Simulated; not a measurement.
The parent structure is TiSi₂ (space group Fddd, No. 70; a = 4.8062 Å, b = 8.2647 Å, c = 8.5654 Å).

(Cell as relaxed with PBE.)

Levels (PAW): PBE (420 eV, no SOC); PBEsol (420 eV, no spin-orbit coupling).

Each level relaxes its own structure.

| base | PBE | PBEsol |
|---|---|---|
| volume per atom | 14.18 Å³ | 13.79 Å³ |
| band gap | zero | zero |

One thing is altered: every Si is replaced by C, then cell and atoms are relaxed.

| quantity | PBE | PBEsol |
|---|---|---|
| band gap | zero | zero |
| shortest interatomic distance | 2.857 bohr | 2.854 bohr |

The two agree on the band gap. Neither level is exact; PBEsol is the comparison here, not a measurement.

Whether these cells are dynamically stable was not tested. As relaxed here, TiC2 is a hypothetical phase, not in the database extracts checked. The final runs are not spin-polarised. TiC2 changed shape or symmetry markedly on relaxing and may have left the parent's structure type.
